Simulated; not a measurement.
ZnTe (F-43m) under hydrostatic pressure: hole conductivity mass by PBEsol with spin-orbit coupling, rigid bands (plane waves, PAW). The unloaded cell, whose axes the loads refer to:

ZnTe has the cubic space group F-43m (No. 216), the zinc blende structure, Pearson symbol cF8. Cell: a = b = c = 6.0660 Å, α = β = γ = 90.00°. Zn on 4b has 4 Te at 2.627 Å (tetrahedral). Te on 4d is coordinated by 4 Zn at 2.627 Å (tetrahedral). (Neighbours: up to the widest gap in distance over summed covalent radii, below 1.35, at either atom; cation-cation and far metal-metal contacts left out.)
(The calculation used a cell of 2 atoms; values per cell refer to that cell.)

```json
[
 {"hydrostatic pressure (GPa)": "-2", "volume per atom (Å³)": "29.16", "hole conductivity mass (mₑ)": "0.495"},
 {"hydrostatic pressure (GPa)": "0", "volume per atom (Å³)": "27.90", "hole conductivity mass (mₑ)": "0.459"},
 {"hydrostatic pressure (GPa)": "2", "volume per atom (Å³)": "26.90", "hole conductivity mass (mₑ)": "0.431"},
 {"hydrostatic pressure (GPa)": "5", "volume per atom (Å³)": "25.71", "hole conductivity mass (mₑ)": "0.400"},
 {"hydrostatic pressure (GPa)": "10", "volume per atom (Å³)": "24.20", "hole conductivity mass (mₑ)": "?"}
]
```

### Question
Fit a straight line to ln(hole conductivity mass) against the load over the rows given, and predict the row at 10 GPa.

### Answer
The means are x̄ = 1.250 GPa and ȳ = -0.8100; Σ(x − x̄)(y − ȳ) = -0.8086 and Σ(x − x̄)² = 26.75, so the slope is -3.02 % per GPa, and the rows given lie within 0.90 % of the line. At 10 GPa the line gives 0.341 mₑ; the calculation gives 0.364 mₑ, 6.2 % from it, so the trend bends or changes character over this range.

Masses are for dilute carriers at 300 K, harmonic means over directions unless an axis is named. Stresses and pressures are the targets of the relaxation. The structure type is held at every load. Geometry: cell and atoms relaxed with PBEsol.
